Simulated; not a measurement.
Results of r²SCAN+rVV10 (PAW) for rock-salt CeN.

The run printed, among other lines:

```
Crystal: 2 atoms, lattice volume = 32.319 Å³
Basis set: ecut = 560 eV, 941 PW (Γ), exchange–correlation on 90×90×90 points (27 copies of the dense FFT grid, shifted against one another)
Bands: 19, of which v1, the nominal top of the filled ones, is band 9 counted from 1 (8 counted from 0)
Symmetry: 48 space group operations
Space group: Fm-3m (ITA 225), of the structure as read, at distance tolerance 3.2e-5 Å
k-points: 256 of 8000
Initial density: superposition of atomic densities (chi_scale 0.1, normalization cell, long waves kept (reshape's long-wave potential 0.00 eV rms))
Functional: x = r2scan, c = r2scan + rvv10(b = 11.95, C = 0.0093); τ floored in thin density (d = 2e-4 eV/Å³)
SCF 1 converged in 28 iterations: F = -6975.602752 eV  dr2 = 2.05e-12
SCF converged after 28 iterations
Magnetization: 0.6368 μB (8.8184 up, 8.1816 down)
Free energy (F): -6975.602752 eV
Internal energy: -6975.588555 eV  (E = F + TS)
E sigma→0 (E₀):  -6975.595653 eV
Fermi energy:    15.248765 eV
--- Forces (eV/Å), atoms counted from 1 ---
  atom   1  Ce    -0.00000000     0.00000000     0.00000000
  atom   2  N      0.00000000     0.00000000    -0.00000000
--- Stress (GPa, compression-positive) ---
       -0.009727       0.000000      -0.000000
       -0.000000      -0.009727       0.000000
        0.000000      -0.000000      -0.009727
  P = ⅓ Tr σ = -0.0097 GPa (-0.097 kbar)
```

**Question.** Write an input file that could have produced this run (the log leaves some choices open).

**Answer.** One answer among several that fit: 
Input:
```yaml
crystal:
  lattice:
    - [0.0, 2.5281988955, 2.5281988955]
    - [2.5281988955, 0.0, 2.5281988955]
    - [2.5281988955, 2.5281988955, 0.0]
  atoms:
    - { symbol: Ce, position: [0.0, 0.0, 0.0], spin: 1.0 }
    - { symbol: N, position: [0.5, 0.5, 0.5], spin: 0.0 }
basis:
  ecutwfc: 560
  ecutrho_ratio: 4
  xc_grid: 3
kpoints:
  mp_grid: { grid: [20, 20, 20] }
hamiltonian:
  xc: r2scan
  dispersion: rvv10
  pseudopotentials: { kind: paw }
scf:
  occupations: { method: fermi_dirac, width: 0.05 }
  convergence: { dr2_threshold: 0.0000000002 }
output:
  forces: true
  stress: true
  eigenvalues: true
magnetization:
  spin_polarized: true
```

The PAW data were made under PBE.

The run is spin-polarised with parallel starting moments, which need not be the measured order.

Note: the magnetic order was assumed, not searched for or taken from measurement. Note: the 4f shell is treated without U or exact exchange, so its levels and filling can be wrong.

The program is a code for electronic structure.
